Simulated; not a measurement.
The parent structure is Pd in the fcc (Cu type) structure (space group Fm-3m, No. 225; a = 3.908 Å).

Level of theory: Kohn–Sham DFT with the r2SCAN functional, run with PAW and 500 eV plane waves, no spin-orbit coupling.

For the base:

| Item | Result |
|---|---|
| Largest site moment | 0.00 μB |
| Shortest interatomic distance | 2.764 Å |
| Magnetic state | not spin-polarised |
| Band gap | zero |

Modification: Co takes the place of Pd on all its sites, then cell and atoms are relaxed.

Tabulated Pauling electronegativity and covalent radius: Pd 2.20, 1.39 Å; Co 1.88, 1.26 Å.

Problem. How does this affect the largest site moment?

Solution. The largest site moment goes from zero to 1.95 μB.

Problem. What does the calculation give for the shortest interatomic distance after the change?

Solution. The shortest interatomic distance shrinks by 0.2792 Å to 2.484 Å.

Problem. Estimate the effect on the magnetic state.

Solution. The magnetic state changes from not spin-polarised to ferromagnetic.

Problem. Predict the new band gap.

Solution. The band gap stays zero.

The magnetic state is the one reached from the starting moments; the real material's order can differ, and small cells can't hold many antiferromagnetic ones. Stability against distortions was not tested. Spin-polarised in the final run: Co; the other runs are not. Pd has a high density of states at the Fermi level and may be magnetic at this level. This is not the structure that Co has at room temperature and ambient pressure.
